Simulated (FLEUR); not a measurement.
Short convergence ladders for a (001) slab of VSe2 (cut from a parent of space group no. 164; 3 atoms in the cell)

```
VSe2
1.0
    3.40918     0.00000     0.00000
   -1.70459     2.95243     0.00000
    0.00000     0.00000    17.04869
V Se
1 2
Direct
  0.00000   0.00000   0.50000
  0.66667   0.33333   0.41059
  0.33333   0.66667   0.58941
```
Moments meant for the start (each program seeds them in its own way; μB, in the order of the atoms V Se Se): 2.0 0.0 0.0.

Base method: LDA (Perdew-Zunger), all-electron FLAPW (FLEUR, film geometry), scalar-relativistic valence.

Base settings: Kmax = 3.8 1/bohr; GmaxXC = 13.3 1/bohr; xcFunctional = pz; jspins = 2; l_soc = F; mode = hist; fermiSmearingEnergy = 0.00367493 Htr; mesh (inpgen div1-3) = 5 5 1; inpgen gamma flag = false; Gmax = 13.3 1/bohr.

**The k-point mesh**

Moved along: kpt_gamma (true for 2 2 1 and 4 4 1, false for the others).

The runs end in different magnetic states: 2 2 1 and 7 7 1 keep a moment, while the others, the last step among them, end with none. The differences of energy and force for those two rows therefore mix the change of state with the error of the mesh.

Only quantities that move along the ladder and can be compared are tabulated.

| kpt_div | free energy less the last step's (meV/atom) | largest difference of a force vector from the last step's (eV/Å) | net moment (μB/atom) |
|---|---|---|---|
| 2 2 1 | 322.09 | 0.219 | 0.141 |
| 4 4 1 | -5.24 | 0.076 | 0.000 |
| 5 5 1 | -2.76 | 0.018 | 0.000 |
| 7 7 1 | -0.90 | 0.008 | 0.114 |
| 15 15 1 | 0.00 | 0.000 | 0.000 |

Coarsest kpt_div that holds the net moment within 0.05 μB/atom: not settled: the last two steps still differ by 0.11 μB/atom, over half the tolerance, so the ladder does not show it.

**The basis cutoff**

Moved along: Gmax, GmaxXC.

The mesh stays at the base's, so the ladder's end is converged at best in this setting alone.

Only quantities that move along the ladder and can be compared are tabulated.

```tsv
Kmax	free energy less the last step's (meV/atom)	largest difference of a force vector from the last step's (eV/Å)
2.69 1/bohr	3117.03	0.269
3.18 1/bohr	682.39	0.084
3.8 1/bohr	95.72	0.005
4.16 1/bohr	26.48	0.003
4.65 1/bohr	0.00	0.000
```

Coarsest Kmax that holds the forces within 0.01 eV/Å of the last step, with all finer ones: 3.8 1/bohr; the step before is off by 0.084 eV/Å.

Coarsest Kmax that holds the free energy within 5 meV/atom: not settled: the last two steps still differ by 26 meV/atom, over half the tolerance, so the ladder does not show it.

**The setting dVac**

Moved along: dTilda.

The mesh stays at the base's, so the ladder's end is converged at best in this setting alone.

Only quantities that move along the ladder and can be compared are tabulated.

| dVac | free energy less the last step's (meV/atom) | largest difference of a force vector from the last step's (eV/Å) |
|---|---|---|
| 10.42 bohr | -4.93 | 0.001 |
| 10.92 bohr | -5.33 | 0.015 |
| 13.42 bohr | -1.42 | 0.006 |
| 16.42 bohr | 0.00 | 0.000 |

Coarsest dVac that holds the free energy within 2 meV/atom: not settled: the last two steps still differ by 1.4 meV/atom, over half the tolerance, so the ladder does not show it.

Coarsest dVac that holds the forces within 0.01 eV/Å: not settled: the last two steps still differ by 0.006 eV/Å, over half the tolerance, so the ladder does not show it.

Two neighbours can agree and both be off: 10.42 bohr and 10.92 bohr differ by 0.40 meV/atom in the free energy, yet lie about 5 meV/atom from the last step.

On the base run: the starting cell comes from a database of computed structures (which also holds hypothetical and non-ambient phases and stackings), without a prior relaxation at this level. The slab is cut from that crystal, and its faces are unrelaxed. Its lattice was rescaled by up to half a per cent. The starting moments vanished: the run ended non-magnetic, which need not be the lowest state. Values depend on the basis (sphere radii, cutoffs, local orbitals), which need not be converged.
